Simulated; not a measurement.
Effect of uniaxial strain ε_xx = −1.50 % on Be

Consider Be in the hcp (Mg type) structure (space group P6_3/mmc, No. 194; a = 2.2627 Å, c = 3.5664 Å; relaxed with 0.1 eV smearing). Axes: x lies along a and z along c of the hexagonal cell.

One thing is altered: uniaxial strain ε_xx = −1.50 %, all other strain components held at zero, atoms relaxed at fixed cell.

Computed with an electronic-structure code, PBE, PAW, cutoff 420 eV, without spin-orbit coupling. Γ-centred 29×29×16 mesh, Fermi–Dirac width 0.1 eV.

```tsv
quantity	base	changed	shift
volume per atom	7.91 Å³	7.79 Å³	-0.12 Å³
space group	P6_3/mmc (No. 194)	Cmcm (No. 63)	–
shortest interatomic distance	221.1 pm	220.5 pm	-0.6 pm
energy relative to the base (free energy F)	0 meV/atom	+1.9 meV/atom	+1.9 meV/atom
band gap	zero	zero	–
stress (xx, yy, zz, yz, xz, xy; compression positive)	–	(5.1, 0.3, 0.1, 0.0, 0.0, 0.0) GPa	–
```

No phonon test of stability was made.
